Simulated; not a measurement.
CrCl2: response to strain

Take CrCl₂ in the rutile structure (space group P4_2/mnm, No. 136; ferromagnetic; a hypothetical form reached by relaxation at this level, as real CrCl₂ is orthorhombic, Pnnm) as the base.

```xyz
6
Lattice="6.0121 0.0000 0.0000 0.0000 6.0121 0.0000 0.0000 0.0000 3.5267" Properties=species:S:1:pos:R:3 pbc="T T T"
Cr     3.0060     3.0060     1.7634
Cr     0.0000     0.0000     0.0000
Cl     4.8676     1.1444     1.7634
Cl     1.1444     4.8676     1.7634
Cl     1.8616     1.8616     0.0000
Cl     4.1505     4.1505     0.0000
```

Cartesian axes are those of the cell as printed.

Strains are applied to the cell and any free atomic positions relax.

Computed with PBEsol (PAW; 420 eV plane waves; without spin-orbit coupling).

Notes on the quantities. energy relative to the base: free energy F; pressure: mean of the normal stresses, compression positive.

```csv
variant,largest internal atomic displacement,energy relative to the base,pressure
base,–,0 meV/atom,0.0 GPa
isotropic strain +0.73 %,0.023 Å,+1.1 meV/atom,-0.7 GPa
uniaxial strain ε_yy = +5.75 %,0.165 Å,+2.9 meV/atom,-1.0 GPa
tensor shear ε_xz = +0.74 %,…,+0.3 meV/atom,0.0 GPa
tensor shear ε_yz = −1.79 %,0.027 Å,…,0.0 GPa
```

### Question
Some entries are withheld; estimate them.

### Answer

- tensor shear ε_xz = +0.74 %, largest internal atomic displacement: 0.011 Å
- tensor shear ε_yz = −1.79 %, energy relative to the base: +1.5 meV/atom

Without a gap, meshes like the base's 8×8×13 leave anisotropic stresses uncertain by several tenths of a GPa, and small strain energies with them. No phonon test of stability was made. No Hubbard U is applied and the magnetic state is the run's own (CrCl2 ferromagnetic); small cells can't hold the antiferromagnetic order that many such compounds have, so gaps and moments can be off. The base started in Pnnm and relaxed to P4_2/mnm at this level, so it lost the Jahn–Teller distortion that real CrCl2 has; the strain response is that of the undistorted metallic state, not of the real crystal.
